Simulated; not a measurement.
Band offset of CaS/LiBr (110) on CaS by the potential line-up, from a (110) superlattice of 7 layers of CaS and 7 of LiBr (both in the rock salt type), in-plane lattice that of CaS; the cell holds Ca7S7Li7Br7. Offsets are the edge of LiBr less that of CaS.

Levels used, each named beside its values: PBE (plane waves to 420 eV, PAW); HSE06 (plane waves to 420 eV, PAW). Geometries and values that name no level are of the first. No spin–orbit coupling; PBE gaps are too small against experiment. Its k-point mesh 6×4×1, Fermi–Dirac width 0.01 eV. HSE06 ran on meshes of its own (5×4×5); its edges and gaps are taken over the mesh and over extra points off it, mostly where PBE has its edges.

```csv
quantity (eV),CaS,LiBr
valence edge over the bulk's mean potential (HSE06),2.030,-0.351
conduction edge over the same (HSE06),5.464,5.375
```

In the superlattice the mean electrostatic potential energy in LiBr lies +1.531 eV against that in CaS (PBE).

Work out the offsets and the type of alignment.

Valence: -0.351 − (2.030) + (+1.531) = -0.85 eV. Conduction: 5.375 − (5.464) + (+1.531) = +1.44 eV. The junction is type I (straddling).
